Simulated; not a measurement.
Consider HfN in the rock salt structure (space group Fm-3m, No. 225; a = 4.548 Å; relaxed with 0.1 eV smearing). Axes: x, y, z lie along the cube axes.

Level of theory: Kohn–Sham DFT with the PBE functional, run with PAW and 420 eV plane waves, no spin-orbit coupling.

Strains are applied to the cell and any free atomic positions relax.

One change was made to it. Results:

```tsv
quantity	base	after
energy relative to the base (free energy F)	0 meV/atom	+21 meV/atom
shortest interatomic distance	2.274 Å	2.206 Å
```

Question: Which change produced these results?
(A) uniaxial strain ε_zz = +2.00 %
(B) uniaxial strain ε_zz = −2.00 %
(C) uniaxial strain ε_zz = −0.50 %
(D) uniaxial strain ε_zz = −3.00 %

Answer: D, uniaxial strain ε_zz = −3.00 %. For comparison, the energy relative to the base in the other runs: uniaxial strain ε_zz = −2.00 % gives +9.1 meV/atom; uniaxial strain ε_zz = −0.50 % gives +0.5 meV/atom; uniaxial strain ε_zz = +2.00 % gives +7.7 meV/atom.

Whether these cells are dynamically stable was not tested. All final runs are without spin polarisation. An odd electron count without spin: HfN.
